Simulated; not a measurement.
A structure of WSe2 on TiS2 (TiS2 octahedral (1T); WSe2 trigonal-prismatic (1H); facing atoms over hollows or bridges; layers strained to one cell) off equilibrium:

```
CELL_PARAMETERS angstrom
      3.37198     0.00000     0.00000
     -1.68599     2.92022     0.00000
      0.00000     0.00000    27.32000
ATOMIC_POSITIONS crystal
  S  0.66667 0.33333 0.32943
  Ti 0.00000 0.00000 0.38177
  S  0.33333 0.66667 0.43411
  Se 0.66667 0.33333 0.54758
  W  0.00000 0.00000 0.60908
  Se 0.66667 0.33333 0.67057
```

Computed with PBE (plane waves to 420 eV, PAW). Scalar-relativistic, without spin–orbit coupling; the runs are not spin-polarised. Its k-point mesh 15×15×1, Fermi–Dirac width 0.05 eV. A dipole correction is on.

**Question.** What forces act on the atoms (eV/Å, in the order given)?

**Answer.** 
```tsv
atom	Fx	Fy	Fz
S1	0.000	0.000	-0.100
Ti2	0.000	0.000	-0.030
S3	0.000	0.000	0.037
Se4	0.000	0.000	0.419
W5	0.000	0.000	-0.007
Se6	0.000	0.000	-0.318
```
